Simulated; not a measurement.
Start of a relaxation of NiGe (0 1 0) on silicon (1 1 0) (film strained to the substrate, started from cuts of the bulks and a machine-learned relaxation; slabs Si48 and Ni24Ge24, which can lie off the formulas), prepared with a machine-learned potential:

```
CELL_PARAMETERS angstrom
     11.60362     0.00000     0.02211
      0.00000     5.47000     0.02556
      1.66326     0.58369    26.28773
ATOMIC_POSITIONS crystal
  Si 0.07338 0.52852 0.11147
  Si 0.40352 0.52924 0.10916
  Si 0.73859 0.52628 0.11085
  Si 0.23849 0.27680 0.10967
  Si 0.56979 0.28273 0.11076
  Si 0.90720 0.28220 0.11229
  Si 0.24570 0.05227 0.03464
  Si 0.58067 0.03927 0.03814
  Si 0.92530 0.05309 0.03873
  Si 0.41350 0.78151 0.03277
  Si 0.75736 0.81449 0.04353
  Si 0.08303 0.77487 0.03574
  Si 0.71603 0.50412 0.25782
  Si 0.04997 0.50482 0.25852
  Si 0.38252 0.50479 0.25770
  Si 0.88316 0.25504 0.25833
  Si 0.21624 0.25444 0.25829
  Si 0.54905 0.25478 0.25768
  Si 0.89435 0.01578 0.18495
  Si 0.22762 0.01719 0.18404
  Si 0.55983 0.01696 0.18390
  Si 0.06136 0.76748 0.18501
  Si 0.39340 0.76620 0.18367
  Si 0.72701 0.76600 0.18446
  Si 0.36027 0.48174 0.40530
  Si 0.69468 0.48226 0.40421
  Si 0.02870 0.48231 0.40674
  Si 0.52730 0.23421 0.40416
  Si 0.86231 0.23164 0.40510
  Si 0.19412 0.23036 0.40690
  Si 0.53821 0.99315 0.33100
  Si 0.87267 0.99305 0.33145
  Si 0.20517 0.99359 0.33226
  Si 0.70543 0.74417 0.33110
  Si 0.03914 0.74274 0.33246
  Si 0.37127 0.74317 0.33165
  Si 0.00534 0.46157 0.55873
  Si 0.34152 0.49403 0.55660
  Si 0.66853 0.45233 0.54598
  Si 0.17832 0.18951 0.55906
  Si 0.50205 0.21242 0.54960
  Si 0.83755 0.21170 0.54875
  Si 0.18361 0.97168 0.48231
  Si 0.51478 0.97232 0.47709
  Si 0.85322 0.96270 0.47776
  Si 0.34909 0.72275 0.47885
  Si 0.68319 0.72732 0.47694
  Si 0.01962 0.71592 0.48208
  Ni 0.12709 0.18369 0.70426
  Ni 0.64526 0.17443 0.68815
  Ni 0.34596 0.14650 0.61080
  Ni 0.85758 0.15757 0.63105
  Ni 0.38772 0.65951 0.62940
  Ni 0.92390 0.65512 0.62706
  Ni 0.07492 0.69765 0.70093
  Ni 0.57966 0.66775 0.69018
  Ge 0.44208 0.34929 0.68982
  Ge 0.93818 0.37491 0.69885
  Ge 0.04893 0.99169 0.63091
  Ge 0.53331 0.96974 0.62746
  Ge 0.19837 0.48639 0.64316
  Ge 0.72349 0.51052 0.63230
  Ge 0.27996 0.90856 0.68981
  Ge 0.78801 0.86808 0.69429
  Ni 0.12258 0.15944 0.82998
  Ni 0.62042 0.16469 0.82365
  Ni 0.32064 0.16186 0.75957
  Ni 0.82088 0.15631 0.76401
  Ni 0.37954 0.66277 0.75324
  Ni 0.87477 0.65437 0.76459
  Ni 0.06383 0.65710 0.83696
  Ni 0.56645 0.67015 0.82377
  Ge 0.42665 0.36279 0.82041
  Ge 0.91990 0.35056 0.83244
  Ge 0.01456 0.96228 0.76986
  Ge 0.52422 0.96632 0.75533
  Ge 0.17934 0.48070 0.76595
  Ge 0.68001 0.46433 0.75786
  Ge 0.26404 0.84497 0.82425
  Ge 0.76184 0.85619 0.83027
  Ni 0.08884 0.13716 0.97829
  Ni 0.59114 0.16636 0.95772
  Ni 0.31720 0.14038 0.88666
  Ni 0.79794 0.14236 0.89954
  Ni 0.36730 0.63223 0.88924
  Ni 0.86228 0.63820 0.89820
  Ni 0.04774 0.63710 0.95956
  Ni 0.52210 0.67416 0.96294
  Ge 0.39839 0.33530 0.95815
  Ge 0.90294 0.33103 0.96369
  Ge 0.99681 0.96185 0.89942
  Ge 0.50579 0.95016 0.89097
  Ge 0.16285 0.40845 0.90028
  Ge 0.65395 0.45134 0.89282
  Ge 0.23473 0.83817 0.94616
  Ge 0.71928 0.80589 0.95432
```

These are PBE (plane waves to 420 eV, PAW) values and carry that method's errors. No spin–orbit coupling; the runs are not spin-polarised. Its k-point mesh 3×5×1, Fermi–Dirac width 0.05 eV.

Held fixed: cell quantities a, b, gamma; free forces relaxed under 0.04 eV/Å.

**Question.** What does it relax into, and how much energy is released?

**Answer.** The energy falls by 1.716 eV, and the end has space group P1.

```
CELL_PARAMETERS angstrom
     11.60357     0.00063    -0.04161
      0.00005     5.46944     0.08219
      1.51913     0.85632    26.17668
ATOMIC_POSITIONS crystal
  Si 0.07797 0.55677 0.10980
  Si 0.40175 0.56226 0.10861
  Si 0.73876 0.54992 0.11320
  Si 0.24184 0.29563 0.10752
  Si 0.56818 0.31760 0.11039
  Si 0.90880 0.31518 0.11419
  Si 0.26055 0.10513 0.02598
  Si 0.57328 0.08057 0.03840
  Si 0.90983 0.08465 0.04204
  Si 0.42130 0.79766 0.03006
  Si 0.74361 0.84247 0.04562
  Si 0.04329 0.76123 0.03068
  Si 0.71993 0.52392 0.25791
  Si 0.05379 0.52352 0.25800
  Si 0.38648 0.52490 0.25749
  Si 0.88712 0.27365 0.25877
  Si 0.22018 0.27502 0.25780
  Si 0.55287 0.27437 0.25697
  Si 0.89692 0.03729 0.18557
  Si 0.22908 0.04253 0.18363
  Si 0.56077 0.04169 0.18297
  Si 0.06447 0.79082 0.18395
  Si 0.39397 0.79119 0.18322
  Si 0.72830 0.79422 0.18471
  Si 0.36668 0.49072 0.40569
  Si 0.70268 0.48739 0.40473
  Si 0.03725 0.49076 0.40639
  Si 0.53415 0.24387 0.40405
  Si 0.87040 0.24047 0.40653
  Si 0.20202 0.23910 0.40593
  Si 0.54382 0.00774 0.33081
  Si 0.87811 0.00722 0.33259
  Si 0.21087 0.00659 0.33177
  Si 0.71105 0.75761 0.33155
  Si 0.04454 0.75677 0.33209
  Si 0.37719 0.75785 0.33159
  Si 0.01053 0.48465 0.55967
  Si 0.38843 0.52186 0.55896
  Si 0.68918 0.43954 0.54386
  Si 0.17199 0.17829 0.56358
  Si 0.52239 0.19949 0.54752
  Si 0.85909 0.20034 0.55090
  Si 0.18947 0.98670 0.48213
  Si 0.52257 0.96672 0.47563
  Si 0.86297 0.96392 0.47899
  Si 0.35315 0.72518 0.47985
  Si 0.69253 0.73151 0.47625
  Si 0.02949 0.71989 0.48101
  Ni 0.12718 0.17868 0.70253
  Ni 0.63688 0.16500 0.69235
  Ni 0.34339 0.18681 0.61225
  Ni 0.84576 0.15167 0.63827
  Ni 0.38791 0.67079 0.63686
  Ni 0.90436 0.65853 0.62974
  Ni 0.07715 0.68670 0.69815
  Ni 0.57673 0.66516 0.69473
  Ge 0.43997 0.33319 0.69099
  Ge 0.94110 0.36897 0.69813
  Ge 0.03840 0.97314 0.62752
  Ge 0.53430 0.96409 0.62691
  Ge 0.20082 0.48596 0.63842
  Ge 0.71031 0.48401 0.63231
  Ge 0.27561 0.90690 0.69054
  Ge 0.77461 0.83520 0.69449
  Ni 0.11691 0.13925 0.82735
  Ni 0.61658 0.14776 0.83011
  Ni 0.31574 0.14657 0.76246
  Ni 0.81646 0.13935 0.75917
  Ni 0.37617 0.64620 0.75230
  Ni 0.87359 0.63968 0.76500
  Ni 0.05678 0.63980 0.83720
  Ni 0.55943 0.64761 0.82440
  Ge 0.42031 0.34141 0.82354
  Ge 0.91666 0.32245 0.82942
  Ge 0.01289 0.94618 0.76588
  Ge 0.51597 0.96408 0.76004
  Ge 0.17561 0.46976 0.76537
  Ge 0.67687 0.45089 0.76091
  Ge 0.25718 0.81544 0.82415
  Ge 0.75621 0.83634 0.82843
  Ni 0.08837 0.09792 0.97778
  Ni 0.58714 0.13558 0.95109
  Ni 0.30596 0.10814 0.88649
  Ni 0.79576 0.12178 0.89716
  Ni 0.35541 0.59929 0.89166
  Ni 0.85588 0.62108 0.89459
  Ni 0.04414 0.61433 0.95264
  Ni 0.52796 0.62869 0.95959
  Ge 0.39460 0.31274 0.96239
  Ge 0.89787 0.32119 0.96272
  Ge 0.99243 0.95282 0.89851
  Ge 0.49178 0.91797 0.89124
  Ge 0.15722 0.37851 0.89928
  Ge 0.65806 0.45218 0.89479
  Ge 0.23049 0.80303 0.95033
  Ge 0.72203 0.80277 0.95703
```
